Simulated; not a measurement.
## What S → P does to TiS2

Consider TiS$_{2}$ in the CdI2 type structure (space group P-3m1, No. 164; a = 3.2980 Å, c = 5.3401 Å; layered, stacked along the Cartesian z axis).

Perturbation: full substitution S → P, then cell and atoms are relaxed.

Calculations: PBEsol-D3(BJ), spin-orbit coupling left out. k-mesh 18×18×9 (Γ-centred); smearing 0.05 eV (Fermi–Dirac), for the changed cell.

| quantity | base | changed | shift |
|---|---|---|---|
| density | 3.70 g/cm³ | 4.55 g/cm³ | +0.85 g/cm³ |
| lattice parameter a | 3.298 Å | 2.941 Å | -0.357 Å |
| c/a ratio | 1.619 | 1.820 | +0.201 |
| space group | P-3m1 (No. 164) | P-3m1 (No. 164) | – |
| band gap | zero | zero | – |

Whether these cells are dynamically stable was not tested. As relaxed here, TiP2 is a hypothetical phase, not in the database extracts checked. It keeps the space group but is no longer layered: P atoms of neighbouring layers have moved to 2.39 Å from each other, which closes the gap between the layers. All final runs are without spin polarisation. Magnetic order was not tried for TiP2. A zero or small gap of TiS2 can be the functional's error rather than a property of the material.
